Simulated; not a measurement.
The starting structures come from a database of crystals and need not be the phases stable at ambient conditions.

 Where the default PAW files enter, the runs use the earlier of the program's two default sets.

Data:

```yaml
crystal:
  lattice:
    - [3.98333, 0.00000, 0.00000]
    - [0.00000, 5.72519, 0.00000]
    - [0.00000, 2.86259, 2.87534]
  atoms:
    - { symbol: Ba, position: [0.00000, 0.99659, 0.00682] }
    - { symbol: Ti, position: [0.50000, 0.48150, 0.03700] }
    - { symbol: O, position: [0.50000, 0.02157, 0.46978] }
    - { symbol: O, position: [0.50000, 0.50865, 0.46978] }
    - { symbol: O, position: [0.00000, 0.51180, 0.97640] }
```

Space group of this cell: Amm2. The cell is taken as given; by r2SCAN its mean pressure is -1.8 GPa.

Calculation: r2SCAN (plane waves, PAW).

The current runs along the normal of the first two printed vectors; no spin-orbit coupling. Scaled by the factor s: both lengths across the current (ions clamped). Meshes 8×10×10 and 8×6 across the current in all rows.

```csv
s,mean pressure (GPa),band gap (eV)
0.98,5.8,2.64
1.00,-1.8,2.56
1.02,-7.9,?
```

Problem. Take the slope of the band gap against ln s from the two given rows, extrapolate to s = 1.02, and say what the run there gives.

Solution. Slope = (2.64 − 2.56) / ln 0.98 = -3.96 eV. The line gives 2.56 + (-3.96) × ln 1.02 = 2.48 eV. The run gives 2.46 eV, slightly under the line. The gaps are rounded to 0.01 eV, so the size of this small miss is only rough.
